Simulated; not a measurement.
As on the O site (As_O) in wurtzite ZnO (start: the O site; 96-site cell, 2×2×2 shifted sampling). All values below come from PBE, PAW (plane waves to 420 eV). Total energies of the localised charge states, counted from that of charge +1, and the corrections added to them (for charge +1 with the image term, point charge with alignment; that term is zero for the neutral cell, whose small correction has another origin); the host's valence-band maximum lies at 6.706 eV on the cells' energy zero and its gap is 0.74 eV.

```
charge  moment (μB)  E − E(first) (eV)  correction (eV)
------  -----------  -----------------  ---------------
+1              2.0              0.000            0.331
0               1.0              7.455            0.023
```

Question: Derive the transition levels above the valence-band maximum and say which of them are thermodynamic.

Answer: A level is the Fermi energy at which two charges have equal formation energy: ε(q/q′) = [E(q′) + corr(q′) − E(q) − corr(q)] / (q − q′) − E_VBM.
ε(+1/0) = [(7.455 + 0.023) − (0.000 + 0.331)] / 1 − 6.706 = 0.44 eV
Thermodynamic levels at least 0.1 eV inside the gap: (+1/0) at 0.44 eV. They hold to tenths of an eV in this cell. Charges with a result: +1, 0, −1. Others weren't obtained, and one of them could lie lower, also by skipping a charge. Charge −1 has its level within 0.1 eV of a band edge or past it. Flagged in the runs: a host whose relaxation on this sampling wasn't shown to rest, a strain field that reaches the edge of the cell.
